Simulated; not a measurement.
Response to strain in PbO

Base system: PbO (space group P4/nmm, No. 129; a = 3.9696 Å, c = 4.7054 Å).

Strains are applied to the cell and any free atomic positions relax.

Method: PBEsol-D3(BJ), no spin-orbit coupling.

Notes on the quantities. energy relative to the base: free energy F.

```json
[
 {"case": "base", "shortest interatomic distance": "4.363 bohr", "band gap": "0.90 eV", "energy relative to the base": "0 meV/atom"},
 {"case": "isotropic strain −3.00 %", "shortest interatomic distance": "4.296 bohr", "band gap": "0.36 eV", "energy relative to the base": "+27 meV/atom"},
 {"case": "isotropic strain −2.40 %", "shortest interatomic distance": "4.310 bohr", "band gap": "0.47 eV", "energy relative to the base": "+17 meV/atom"},
 {"case": "isotropic strain −1.20 %", "shortest interatomic distance": "4.337 bohr", "band gap": "0.70 eV", "energy relative to the base": "+4.0 meV/atom"},
 {"case": "isotropic strain −0.60 %", "shortest interatomic distance": "4.350 bohr", "band gap": "0.80 eV", "energy relative to the base": "+1.0 meV/atom"}
]
```

Spin-orbit coupling, missing from the scalar runs, can matter with Pb. Stability against distortions was not tested.
